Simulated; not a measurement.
A structure of Se (trigonal selenium type start, 24-atom cell) (held in this type by symmetry, stable or not) off equilibrium:

```
CELL_PARAMETERS angstrom
      0.00000    -7.44782    -4.89000
      0.00000     7.44782    -4.89000
      8.60000     0.00000     4.89000
ATOMIC_POSITIONS crystal
  Se 0.77251 0.27251 0.37835
  Se 0.39751 0.39751 0.12835
  Se 0.89751 0.89751 0.12835
  Se 0.52251 0.02251 0.87835
  Se 0.64751 0.64751 0.62835
  Se 0.14751 0.14751 0.62835
  Se 0.27251 0.77251 0.37835
  Se 0.02251 0.52251 0.87835
  Se 0.44540 0.07375 0.18582
  Se 0.07040 0.19875 0.93582
  Se 0.57040 0.69875 0.93582
  Se 0.19540 0.82375 0.68582
  Se 0.32040 0.44875 0.43582
  Se 0.82040 0.94875 0.43582
  Se 0.94540 0.57375 0.18582
  Se 0.69540 0.32375 0.68582
  Se 0.78209 0.65374 0.43582
  Se 0.40709 0.77874 0.18582
  Se 0.90709 0.27874 0.18582
  Se 0.53209 0.40374 0.93582
  Se 0.65709 0.02874 0.68582
  Se 0.15709 0.52874 0.68582
  Se 0.28209 0.15374 0.43582
  Se 0.03209 0.90374 0.93582
```

These are PBE+D3(BJ) (plane waves to 420 eV, PAW) values and carry that method's errors. Scalar-relativistic, without spin–orbit coupling. Its k-point mesh 3×3×3, Fermi–Dirac width 0.01 eV.

Task: What forces act on the atoms (eV/Å, in the order given), and what is the pressure?

Result: 
| atom | Fx | Fy | Fz |
|---|---|---|---|
| Se1 | -0.728 | 0.000 | 0.000 |
| Se2 | -0.728 | 0.000 | 0.000 |
| Se3 | -0.728 | 0.000 | 0.000 |
| Se4 | -0.728 | 0.000 | 0.000 |
| Se5 | -0.728 | 0.000 | 0.000 |
| Se6 | -0.728 | 0.000 | 0.000 |
| Se7 | -0.728 | 0.000 | 0.000 |
| Se8 | -0.728 | 0.000 | 0.000 |
| Se9 | 0.364 | -0.625 | -0.006 |
| Se10 | 0.364 | -0.625 | -0.006 |
| Se11 | 0.364 | -0.625 | -0.006 |
| Se12 | 0.364 | -0.625 | -0.006 |
| Se13 | 0.364 | -0.625 | -0.006 |
| Se14 | 0.364 | -0.625 | -0.006 |
| Se15 | 0.364 | -0.625 | -0.006 |
| Se16 | 0.364 | -0.625 | -0.006 |
| Se17 | 0.364 | 0.625 | 0.006 |
| Se18 | 0.364 | 0.625 | 0.006 |
| Se19 | 0.364 | 0.625 | 0.006 |
| Se20 | 0.364 | 0.625 | 0.006 |
| Se21 | 0.364 | 0.625 | 0.006 |
| Se22 | 0.364 | 0.625 | 0.006 |
| Se23 | 0.364 | 0.625 | 0.006 |
| Se24 | 0.364 | 0.625 | 0.006 |

Pressure: -3.64 GPa.
